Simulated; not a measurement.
Bond-angle distributions (per cent of the angles at each element, bins of 10°) of a relaxed model of amorphous Hf$_{18}$O$_{37}$Ba at 8.85 g/cm³. The numbers are results of PBE, scalar-relativistic without spin-orbit coupling (plane waves to 420 eV, PAW), not measurements.

A CHGNet melt-quench gave the starting glass, which DFT then relaxed. O atoms were pushed apart under 1.9 Å during the dynamics, to hinder bonds among them. The hot cell started wider than the set density and was brought back towards it in steps. It is the lowest in DFT energy of 2 quenches. It is a model cell: composition and starting density were chosen by hand, and all elements were melted together. No dispersion term was used. Its density started from a set value of 8.86 and ended at 8.85 g/cm³. The quench (nominally 380 K/ps over its main leg) was far faster than any real one, so the model tends to hold more defects than a real film. Values belong to this one cell and scatter from quench to quench. The volume was held where the preparation left it and the shape relaxed, at a PBE pressure of 3.8 GPa. Stress components on the final sampling reach 3.9 GPa. On a 2×2×2 Γ-centred mesh force components of up to 0.14 eV/Å stay, since the relaxation ran on the zone centre alone.

Bonds are counted up to Hf-Hf 3.34 Å, Hf-O 2.58 Å, Hf-Ba 4.04 Å, O-O 1.58 Å, O-Ba 3.37 Å, Ba-Ba 4.73 Å. Two cations that share two anions don't count as bonded, nor two that share one unless they lie closer than Hf-Hf 3.25 Å, Hf-Ba 3.93 Å, Ba-Ba 4.60 Å.

```tsv
angle (°)	at Hf	at O	at Ba
50-60	0	0	8
60-70	4	0	11
70-80	25	0	8
80-90	17	4	11
90-100	12	24	6
100-110	7	34	11
110-120	7	12	6
120-130	5	4	6
130-140	6	13	14
140-150	7	6	0
150-160	4	1	11
160-170	4	1	0
170-180	1	0	0
```

Angles under 50° are left out of the table, so the column at Ba, which comes from the cell's single Ba atom, adds up to less than 100.

The angles go with these counts of neighbours within the cut-offs, cation contacts included: Hf mean 6.2, most often 6; O mean 3.2, most often 3; Ba mean 9.0, most often 9.
